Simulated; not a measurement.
The reference is HgS in the zinc blende structure (space group F-43m, No. 216).

```xyz
2
Lattice="0.0000 2.9642 2.9642 2.9642 0.0000 2.9642 2.9642 2.9642 0.0000" Properties=species:S:1:pos:R:3 pbc="T T T"
S      1.4821     1.4821     1.4821
Hg     0.0000     0.0000     0.0000
```

Method: r2SCAN, PAW, 500 eV (scalar-relativistic without spin-orbit coupling).

Base values:

- Shortest interatomic distance = 2.567 Å

It is then changed as follows: hydrostatic tension (pressure −2 GPa).

Task: Estimate the effect on the shortest interatomic distance.

Result: The shortest interatomic distance rises by 0.032 Å (2.567 Å → 2.599 Å).

A case with no gap was solved on a k-mesh chosen for an insulator, which is coarse for it. Load acts through the strain it causes; cell and atoms are relaxed under it. No phonon test of stability was made. All final runs are without spin polarisation.
